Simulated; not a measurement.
Calculation: PBE (plane waves to 420 eV, PAW).

Plane-averaged electrostatic potential energy along the normal, in eV from the Fermi level, for W on the 1x1 (111) surface of fcc Al, one in a 2x2 cell, started at the site 'top Al':

(z (Å), V (eV)): (5.30, 3.91); (5.59, 3.91); (5.89, 3.91); (6.18, 3.91); (6.48, 3.90); (6.77, 3.89); (7.07, 3.86); (7.36, 3.80); (7.66, 3.67); (7.95, 3.39); (8.24, 2.79); (8.54, 1.58); (8.83, -0.85); (9.13, -4.71); (9.42, -6.85); (9.72, -7.27); (10.01, -7.13); (10.31, -5.80); (10.60, -2.43); (10.89, -0.45); (11.19, -1.55); (11.48, -4.97); (11.78, -6.98); (12.07, -7.38); (12.37, -7.15); (12.66, -5.63); (12.96, -2.26); (13.25, -0.63); (13.54, -2.24); (13.84, -5.59); (14.13, -7.11); (14.43, -7.29); (14.72, -6.90); (15.02, -4.94); (15.31, -1.32); (15.61, 0.60); (15.90, 0.82); (16.19, 0.87); (16.49, 1.06); (16.78, 1.30); (17.08, 1.76); (17.37, 2.35); (17.67, 1.86); (17.96, -0.48); (18.26, -5.17); (18.55, -9.03); (18.84, -10.48); (19.14, -10.05); (19.43, -7.58); (19.73, -2.95); (20.02, 0.79); (20.32, 2.60); (20.61, 3.52); (20.91, 3.97); (21.20, 4.18); (21.49, 4.29); (21.79, 4.34); (22.08, 4.37); (22.38, 4.38); (22.67, 4.39); (22.97, 4.39); (23.26, 4.39)

Set-up: 17 atoms, 7.0 Å thick at the start under the adsorbate (thin: gaps and levels are the slab's own); mesh 6x6x1; 0.1 eV smearing; dipole correction on; 8 atoms held, the rest relaxed; held to the start's symmetry, so lower structures may exist; spin-polarised, no spin-orbit, no U, no dispersion correction. The starting moment vanished. The surface rebuilt strongly: three of the four top-layer Al atoms rose by 2.2 Å to the height of W, leaving one Al a cell in the layer beneath, so the curve and the dipole are not those of W on a flat Al(111) surface. At the end W is bonded to 7 Al. In PBE it is, or lies within 0.03 eV of, the lowest of the starts that converged.

Task: The surface cell has an area of 28.30 Å². What dipole along the normal does the step between the two vacuum levels imply?

Result: the top vacuum level lies 0.48 eV above the bottom one; p = −ε₀ A ΔV (ε₀ = 0.005526 e/(V·Å)) gives -0.08 e·Å a cell.
